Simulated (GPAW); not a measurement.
## Several settings converged on a (111) slab of Rh (cut from a parent of space group no. 225; 3 atoms in the cell)

```
Rh
1.0
    2.70044     0.00000     0.00000
    1.35022     2.33865     0.00000
    0.00000     0.00000    18.40981
Rh
3
Direct
  0.33333   0.33333   0.38023
  0.66667   0.66667   0.50000
  0.00000   0.00000   0.61977
```

Base method: PBE, GPAW PAW datasets PBE (gpaw-data 1.0.1) (plane waves; GPAW).

Base settings: mode = pw; ecut = 600 eV; xc = PBE; kpts = 6 6 1; mesh shift (steps) = 0 0 0; occupations.name = fermi-dirac; occupations.width = 0.1 eV; nbands = -11; convergence.forces = 0.001 eV/Å; symmetry.symmorphic = false.

The count of work is k-points × plane waves × bands × iterations; it is no time. Core times come from one kind of shared machine, to one figure; runs under 30 s give none.

**The vacuum**

The mesh stays at the base's, so the ladder's end is converged at best in this setting alone.

Only quantities that move along the ladder and can be compared are tabulated.

```csv
vacuum between outermost atoms (Å),free energy less the last step's (meV/atom),largest difference of a force vector from the last step's (eV/Å),count of work / last,core time / last (rough)
3.0,-350.41,1.297,0.18,–
4.0,-75.97,0.434,0.19,–
5.0,-13.28,0.082,0.19,–
6.0,-2.96,0.018,0.26,–
7.0,-0.77,0.004,0.25,–
8.0,-0.19,0.000,0.28,–
10.0,0.01,0.003,0.39,–
12.0,0.02,0.003,0.37,–
14.0,0.02,0.005,0.50,0.3
17.0,0.01,0.004,0.46,–
20.0,0.01,0.001,0.66,0.4
25.0,0.00,0.006,0.76,0.5
30.0,0.00,0.000,1.0,1
```

Smallest vacuum between outermost atoms (Å) that holds the free energy within 2 meV/atom of the last step, with all finer ones: 7.0, at 0.25 of the last step's count of work; the step before is off by 3.0 meV/atom.

Smallest vacuum between outermost atoms (Å) that holds the forces within 0.02 eV/Å of the last step, with all finer ones: 6.0, at 0.26 of the last step's count of work; the step before is off by 0.082 eV/Å. From 10 Å on, the force differences (up to 0.006 eV/Å) are numerical scatter and no effect of the vacuum.

**The k-point mesh**

Only quantities that move along the ladder and can be compared are tabulated.

```csv
kpts,free energy less the last step's (meV/atom),largest difference of a force vector from the last step's (eV/Å),count of work / last,core time / last (rough)
3 3 1,662.12,0.761,0.028,–
4 4 1,-186.72,0.013,0.029,–
5 5 1,17.56,0.204,0.041,–
6 6 1,20.32,0.088,0.057,0.08
7 7 1,-24.55,0.050,0.055,–
9 9 1,0.45,0.015,0.083,0.10
10 10 1,-2.42,0.036,0.092,0.1
12 12 1,0.46,0.011,0.16,0.2
14 14 1,-0.39,0.007,0.22,0.2
16 16 1,0.27,0.006,0.21,0.2
19 19 1,0.24,0.004,0.31,0.3
22 22 1,0.23,0.010,0.39,0.4
26 26 1,-0.04,0.001,0.48,0.5
31 31 1,0.00,0.001,0.76,1
36 36 1,0.00,0.000,1.0,1
```

From 14 14 1 on, the force differences (up to 0.010 eV/Å) are about as small as the numerical noise in the other two ladders, so they name no mesh for a tolerance as tight as 0.005 eV/Å.

Coarsest kpts that holds the free energy within 5 meV/atom of the last step, with all finer ones: 9 9 1, at 0.083 of the last step's count of work and about 0.10 of the last step's time; the step before is off by 25 meV/atom.

**The plane-wave cutoff**

The mesh stays at the base's, so the ladder's end is converged at best in this setting alone.

Only quantities that move along the ladder and can be compared are tabulated.

| ecut | free energy less the last step's (meV/atom) | largest difference of a force vector from the last step's (eV/Å) | count of work / last | core time / last (rough) |
|---|---|---|---|---|
| 300 eV | 281.63 | 0.025 | 0.097 | – |
| 360 eV | 97.82 | 0.017 | 0.14 | – |
| 420 eV | 22.33 | 0.001 | 0.18 | – |
| 510 eV | 2.07 | 0.004 | 0.22 | – |
| 600 eV | 0.51 | 0.007 | 0.35 | 0.4 |
| 720 eV | 0.22 | 0.000 | 0.45 | 0.4 |
| 900 eV | 0.11 | 0.002 | 0.63 | 0.6 |
| 1200 eV | 0.00 | 0.000 | 1.0 | 1 |

Coarsest ecut that holds the free energy within 5 meV/atom of the last step, with all finer ones: 510 eV, at 0.22 of the last step's count of work; the step before is off by 22 meV/atom.

From 420 eV on, the force differences (up to 0.007 eV/Å) scatter without a trend. They are numerical noise, so they name no cutoff for a tolerance as tight as 0.005 eV/Å.

On the base run: the starting cell has typed, rounded lattice constants, without a prior relaxation at this level. The slab is cut from that crystal, and its faces are unrelaxed. Its lattice was rescaled by up to half a per cent. Spin polarisation is off. Without a gap this mesh is coarse (it stands for a supercell whose shortest in-plane vector is 16 Å).
